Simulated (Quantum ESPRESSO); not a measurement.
**A self-consistent single point of Be (P6_3/mmc, 2 atoms in the cell) with Quantum ESPRESSO**

Level of theory: PBE, PseudoDojo standard norm-conserving (PBE) pseudopotentials (plane waves; Quantum ESPRESSO).

The input file:

```fortran
&CONTROL
   calculation = 'scf'
   outdir = './out'
   pseudo_dir = './'
   tprnfor = .true.
   tstress = .true.
/
&SYSTEM
   ibrav = 4
   A = 2.2647799919
   C = 3.5741000000
   nat = 2
   ntyp = 1
   ecutwfc = 90
   occupations = 'smearing'
   smearing = 'fd'
   degauss = 0.0073499
/
&ELECTRONS
   conv_thr = 1.0d-8
   mixing_beta = 0.7
/
ATOMIC_SPECIES
Be     9.0122  Be.upf
ATOMIC_POSITIONS {alat}
Be    0.0000000000    0.5773502692    1.1835917880
Be    0.5000000000    0.2886751346    0.3945305960
K_POINTS {automatic}
17 17 9  0 0 0
```

Log, with long lists cut:

```
     G-vector sticks info
     --------------------
     sticks:   dense  smooth     PW     G-vecs:    dense   smooth      PW
     Sum         451     451    139                12323    12323    2117

     bravais-lattice index     =            4
     lattice parameter (alat)  =       4.2798  a.u.
     unit-cell volume          =     107.1386 (a.u.)^3
     number of atoms/cell      =            2
     number of atomic types    =            1
     number of electrons       =         8.00
     number of Kohn-Sham states=            8
     kinetic-energy cutoff     =      90.0000  Ry
     charge density cutoff     =     360.0000  Ry
     scf convergence threshold =      1.0E-08
     mixing beta               =       0.7000
     number of iterations used =            8  plain     mixing
     Exchange-correlation= PBE
                           (   1   4   3   4   0   0   0)

     crystal axes: (cart. coord. in units of alat)
               a(1) = (   1.000000   0.000000   0.000000 )
               a(2) = (  -0.500000   0.866025   0.000000 )
               a(3) = (   0.000000   0.000000   1.578122 )

     reciprocal axes: (cart. coord. in units 2 pi/alat)
               b(1) = (  1.000000  0.577350 -0.000000 )
               b(2) = (  0.000000  1.154701  0.000000 )
               b(3) = (  0.000000 -0.000000  0.633664 )

     ./Be.upf
     Pseudo is Norm-conserving, Zval =  4.0
     Using radial grid of 1358 points,  4 beta functions with:

     atomic species   valence    mass     pseudopotential
     Be                4.00     9.01220     Be( 1.00)

     24 Sym. Ops., with inversion, found (12 have fractional translation)

   Cartesian axes

     site n.     atom                  positions (alat units)
         1        Be     tau(   1) = (   0.0000000   0.5773503   1.1835918  )
         2        Be     tau(   2) = (   0.5000000   0.2886751   0.3945306  )

     number of k points=   165  Fermi-Dirac smearing, width (Ry)=  0.0073

     Number of k-points >= 100: set verbosity='high' to print them.

     Dense  grid:    12323 G-vectors     FFT dimensions: (  25,  25,  48)

     Initial potential from superposition of free atoms

     starting charge       7.9996, renormalised to       8.0000

     Self-consistent Calculation

     iteration #  1     ecut=    90.00 Ry     beta= 0.70
     Davidson diagonalization with overlap
     ethr =  1.00E-02,  avg # of iterations =  6.6

     Threshold (ethr) on eigenvalues was too large:
     Diagonalizing with lowered threshold

     Davidson diagonalization with overlap
     ethr =  3.72E-05,  avg # of iterations =  3.9

     total energy              =     -55.81901880 Ry
     estimated scf accuracy    <       0.00296600 Ry

     iteration #  2     ecut=    90.00 Ry     beta= 0.70
     Davidson diagonalization with overlap
     ethr =  3.71E-05,  avg # of iterations =  1.0

     total energy              =     -55.81903493 Ry
     estimated scf accuracy    <       0.00019112 Ry

     iteration #  3     ecut=    90.00 Ry     beta= 0.70
     Davidson diagonalization with overlap
     ethr =  2.39E-06,  avg # of iterations =  2.0

     total energy              =     -55.81904070 Ry
     estimated scf accuracy    <       0.00000016 Ry

     iteration #  4     ecut=    90.00 Ry     beta= 0.70
     Davidson diagonalization with overlap
     ethr =  1.98E-09,  avg # of iterations =  2.1

     End of self-consistent calculation

     Number of k-points >= 100: set verbosity='high' to print the bands.

     the Fermi energy is     8.7456 ev

!    total energy              =     -55.81904079 Ry
     estimated scf accuracy    <          1.4E-09 Ry
     smearing contrib. (-TS)   =      -0.00045029 Ry
     internal energy E=F+TS    =     -55.81859049 Ry

     The total energy is F=E-TS. E is the sum of the following terms:
     one-electron contribution =     -29.91574424 Ry
     hartree contribution      =       8.41911418 Ry
     xc contribution           =      -9.80921283 Ry
     ewald contribution        =     -24.51274760 Ry

     convergence has been achieved in   4 iterations

     Forces acting on atoms (cartesian axes, Ry/au):

     atom    1 type  1   force =     0.00000000    0.00000000    0.00000000
     atom    2 type  1   force =     0.00000000   -0.00000000    0.00000000

     Total force =     0.000000     Total SCF correction =     0.000000

          total   stress  (Ry/bohr**3)                   (kbar)     P=        4.41
   0.00007408  -0.00000000  -0.00000000           10.90       -0.00       -0.00
  -0.00000000   0.00007408   0.00000000           -0.00       10.90        0.00
  -0.00000000   0.00000000  -0.00005814           -0.00        0.00       -8.55

   JOB DONE.
```

The run converged in 4 iterations.

The starting cell comes from a database of computed structures (which also holds hypothetical and non-ambient phases and stackings), without a prior relaxation at this level.
